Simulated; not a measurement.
Perfect supercell of rock-salt MgO. The log's band table is at the shifted mesh's one irreducible k-point, not at the zone centre, where MgO has its band edges, so the gap in the table is wider than the crystal's. These are r2SCAN on PBE geometries, PAW (plane waves to 500 eV) values and carry that method's errors.

Input:

Input:
```yaml
crystal:
  lattice:
    - [4.25362183, 0.0, 0.0]
    - [0.0, 4.25362183, 0.0]
    - [0.0, 0.0, 4.25362183]
  atoms:
    - { symbol: Mg, position: [0.0, 0.0, 0.0] }
    - { symbol: Mg, position: [0.0, 0.5, 0.5] }
    - { symbol: Mg, position: [0.5, 0.0, 0.5] }
    - { symbol: Mg, position: [0.5, 0.5, 0.0] }
    - { symbol: O, position: [0.0, 0.0, 0.5] }
    - { symbol: O, position: [0.0, 0.5, 0.0] }
    - { symbol: O, position: [0.5, 0.0, 0.0] }
    - { symbol: O, position: [0.5, 0.5, 0.5] }
  supercell: [2, 2, 2]
basis:
  ecutwfc: 500
  ecutrho_ratio: 4
  xc_grid: 2
kpoints:
  mp_grid: { grid: [2, 2, 2], shift: [0.5, 0.5, 0.5] }
hamiltonian:
  xc: r2scan
  dispersion: none
  pseudopotentials: { kind: paw }
scf:
  n_extra_bands: 20
  occupations: { method: fermi_dirac, width: 0.01 }
checkpoint:
  write: host.twin.run
  write_every: 1000
output:
  forces: true
  eigenvalues: true
  eigenstates:
    kpoints:
      - [0.0, 0.0, 0.0]
    e_range: [-5.5, 5.5]
    localisation: true
```

Log, shortened and rounded:

```
WARN dft: RAYON_NUM_THREADS=4 ignored (pool sized by the plan → 4); use --threads N
Pseudopotentials: kind: paw
Pseudopotential: Mg, paw, valence charge 10
Pseudopotential: O, paw, valence charge 6
Functional definition: r2SCAN
Crystal: 64 atoms, lattice volume = 615.696 Å³
Basis set: ecut = 500 eV, 15515 PW (Γ), exchange–correlation on 128×128×128 points (8 copies of the dense FFT grid, shifted against one another)
Bands: 276, of which v1, the nominal top of the filled ones, is band 256 counted from 1 (255 counted from 0)
Symmetry: 1536 space group operations
Space group: Fm-3m (ITA 225), of the structure as read, at distance tolerance 8.5e-5 Å
k-points: 1 of 8
PAW frozen core: Mg, regenerated for the run's functional
PAW frozen core: O, regenerated for the run's functional
Initial density: superposition of atomic densities (neutral atoms: chi_scale 0, normalization atom), corrected by the library's trained network
Initial wavefunctions: pseudopotential atomic-orbital guess
Eigensolver: davidson
Functional: x = r2scan, c = r2scan; τ floored in thin density (d = 2e-4 eV/Å³)
SCF iter   1: F=—  HF=-79943.802234 eV  |F-HF|=—  |Δ(HF+E_count)|=         —  Δρ=9.87e-3  dr2=3.69e-1  dr2_τ=2.12e0  ethr=1.77e-3  ⟨swp⟩=6.0  Hψ=987  notcnv=0
all-band conjugate gradients solve this SCF's bands
preconditioner: auto → Resta (q_TF=auto, 2.646 Å⁻¹)
SCF iter   2: F=—  HF=-79946.343548 eV  |F-HF|=—  |Δ(HF+E_count)|=    2.54e0  Δρ=5.44e-3  dr2=1.30e-1  dr2_τ=5.78e-3  ethr=7.21e-5  ⟨swp⟩=3.0  Hψ=606  notcnv=0  defer=16
SCF iter   3: F=—  HF=-79946.334466 eV  |F-HF|=—  |Δ(HF+E_count)|=   9.08e-3  Δρ=2.01e-3  dr2=9.29e-3  dr2_τ=1.91e-3  ethr=2.54e-5  ⟨swp⟩=2.0  Hψ=388  notcnv=0  defer=16
SCF iter   4: F=—  HF=-79946.333995 eV  |F-HF|=—  |Δ(HF+E_count)|=   4.71e-4  Δρ=5.72e-4  dr2=2.37e-3  dr2_τ=3.31e-4  ethr=1.81e-6  ⟨swp⟩=2.0  Hψ=392  notcnv=0  defer=16
SCF iter   5: F=—  HF=-79946.333525 eV  |F-HF|=—  |Δ(HF+E_count)|=   4.69e-4  Δρ=1.09e-4  dr2=4.42e-5  dr2_τ=6.15e-6  ethr=4.64e-7  ⟨swp⟩=2.0  Hψ=384  notcnv=0  defer=16
SCF iter   6: F=—  HF=-79946.334091 eV  |F-HF|=—  |Δ(HF+E_count)|=   5.65e-4  Δρ=1.57e-5  dr2=1.10e-6  dr2_τ=7.37e-8  ethr=8.62e-9  ⟨swp⟩=2.0  Hψ=484  notcnv=0  defer=16
SCF iter   7: F=—  HF=-79946.334091 eV  |F-HF|=—  |Δ(HF+E_count)|=   1.60e-7  Δρ=5.36e-6  dr2=1.87e-7  dr2_τ=6.57e-9  ethr=1.95e-11  ⟨swp⟩=9.0  Hψ=1064  notcnv=0
SCF iter   8: F=-79946.334091 eV  HF=-79946.334091 eV  |F-HF|=5.82e-11  |Δ(HF+E_count)|=   1.23e-8  Δρ=3.76e-7  dr2=3.19e-10  dr2_τ=4.13e-11  ethr=1.95e-11  ⟨swp⟩=4.0  Hψ=728  notcnv=0
SCF 1 converged in 8 iterations: F = -79946.334091 eV  dr2 = 3.19e-10
NSCF: frozen V_eff on 1 k-points
SCF converged after 8 iterations
Free energy (F): -79946.334091 eV
Harris-Foulkes:  -79946.334091 eV  (|F-HF|=5.82e-11)
Internal energy: -79946.334091 eV  (E = F + TS)
E sigma→0 (E₀):  -79946.334091 eV
Fermi energy:    10.433911 eV
--- Per-component energies (eV) ---
  E_band       = -10189.747790
  E_kinetic    = 8182.999196
  E_local      = -51951.835341  (includes V_loc(G=0)·N_el)
  E_nonlocal   = 4559.226813
  E_hartree    = 18009.679101
  E_xc         = -3294.523302
  E_vxc        = -4756.447711  (∫ρ·V_xc dr)
  E_paw        = -14593.448092  (= ΣΔE_a)
  E_vpaw       = -2552.132885  (= ΣTr[D̂ρ^β])
  E_aug_tail   = 0.035973  (compensation charges beyond the density's cutoff)
  E_vtau       = 309.049940  (kinetic-family band-sum trace: ∫τ·v_τ [+ j·A + Jᵃ·Aᵃ] dr)
  E_ewald      = -40856.607667
  E_core_change = -1.860770  (= ΣΔE_core)
  E_smearing   = -0.000000  (= −TS)
  E_closure    = -0.000000  (closes the sum)
  Σ components = -79946.334091   (vs F -79946.334091, Δ=0.00e0)
  [band-id]    e_kinetic+e_local+e_nonlocal+2·e_hartree+e_vxc+e_vpaw+e_augmentation_tail+e_vtau = -10189.745815   (vs E_band -10189.747790, Δ=1.97e-3)
--- Forces (eV/Å), atoms counted from 1 ---
  atom   1  Mg    -0.00000000     0.00000000    -0.00000000
  atom   2  Mg    -0.00000000    -0.00000000    -0.00000000
  atom   3  Mg    -0.00000000     0.00000000    -0.00000000
  atom   4  Mg     0.00000000    -0.00000000    -0.00000000
  atom   5  O     -0.00000000     0.00000000    -0.00000000
  atom   6  O     -0.00000000    -0.00000000    -0.00000000
  atom   7  O     -0.00000000    -0.00000000     0.00000000
  atom   8  O     -0.00000000    -0.00000000     0.00000000
  atom   9  Mg    -0.00000000    -0.00000000    -0.00000000
  atom  10  Mg    -0.00000000    -0.00000000    -0.00000000
  atom  11  Mg    -0.00000000     0.00000000     0.00000000
  atom  12  Mg     0.00000000     0.00000000    -0.00000000
  atom  13  O     -0.00000000     0.00000000    -0.00000000
  atom  14  O      0.00000000     0.00000000     0.00000000
  atom  15  O     -0.00000000    -0.00000000     0.00000000
  atom  16  O      0.00000000    -0.00000000    -0.00000000
  atom  17  Mg    -0.00000000    -0.00000000     0.00000000
  atom  18  Mg    -0.00000000     0.00000000    -0.00000000
  atom  19  Mg    -0.00000000     0.00000000    -0.00000000
  atom  20  Mg     0.00000000     0.00000000     0.00000000
  atom  21  O      0.00000000     0.00000000     0.00000000
  atom  22  O     -0.00000000     0.00000000    -0.00000000
  atom  23  O     -0.00000000    -0.00000000     0.00000000
  atom  24  O      0.00000000     0.00000000     0.00000000
  atom  25  Mg    -0.00000000     0.00000000     0.00000000
  atom  26  Mg    -0.00000000     0.00000000    -0.00000000
  atom  27  Mg     0.00000000     0.00000000     0.00000000
  atom  28  Mg     0.00000000     0.00000000    -0.00000000
  atom  29  O     -0.00000000     0.00000000    -0.00000000
  atom  30  O     -0.00000000     0.00000000    -0.00000000
  atom  31  O     -0.00000000    -0.00000000     0.00000000
  atom  32  O      0.00000000     0.00000000    -0.00000000
  atom  33  Mg     0.00000000    -0.00000000    -0.00000000
  atom  34  Mg     0.00000000    -0.00000000     0.00000000
  atom  35  Mg    -0.00000000    -0.00000000    -0.00000000
  atom  36  Mg     0.00000000    -0.00000000     0.00000000
  atom  37  O     -0.00000000    -0.00000000    -0.00000000
  atom  38  O     -0.00000000    -0.00000000     0.00000000
  atom  39  O      0.00000000     0.00000000     0.00000000
  atom  40  O     -0.00000000    -0.00000000     0.00000000
  atom  41  Mg     0.00000000     0.00000000    -0.00000000
  atom  42  Mg     0.00000000     0.00000000    -0.00000000
  atom  43  Mg    -0.00000000     0.00000000    -0.00000000
  atom  44  Mg    -0.00000000     0.00000000     0.00000000
  atom  45  O      0.00000000    -0.00000000     0.00000000
  atom  46  O      0.00000000    -0.00000000    -0.00000000
  atom  47  O     -0.00000000     0.00000000     0.00000000
  atom  48  O     -0.00000000     0.00000000    -0.00000000
  atom  49  Mg     0.00000000     0.00000000     0.00000000
  atom  50  Mg     0.00000000     0.00000000    -0.00000000
  atom  51  Mg    -0.00000000     0.00000000     0.00000000
  atom  52  Mg     0.00000000     0.00000000    -0.00000000
  atom  53  O     -0.00000000    -0.00000000     0.00000000
  atom  54  O     -0.00000000     0.00000000    -0.00000000
  atom  55  O     -0.00000000    -0.00000000    -0.00000000
  atom  56  O     -0.00000000    -0.00000000     0.00000000
  atom  57  Mg     0.00000000     0.00000000     0.00000000
  atom  58  Mg     0.00000000     0.00000000    -0.00000000
  atom  59  Mg    -0.00000000     0.00000000     0.00000000
  atom  60  Mg    -0.00000000     0.00000000     0.00000000
  atom  61  O      0.00000000    -0.00000000    -0.00000000
  atom  62  O     -0.00000000    -0.00000000     0.00000000
  atom  63  O     -0.00000000     0.00000000     0.00000000
  atom  64  O     -0.00000000     0.00000000    -0.00000000
  max |Σ_I F_I| component: 1.18e-26 eV/Å
--- Band table (eV) ---
  k-point 0: bands = [bands 245 to 266 of 276] ["6.8098", "6.8921", "6.8921", "6.8921", "6.8938", "6.8938", "6.8938", "6.9552", "6.9552", "6.9552", "7.2622", "7.2622", "13.5987", "15.2188", "15.2188", "15.2188", "15.8737", "16.0741", "16.0741", "16.0741", "16.6759", "16.6759"]
```
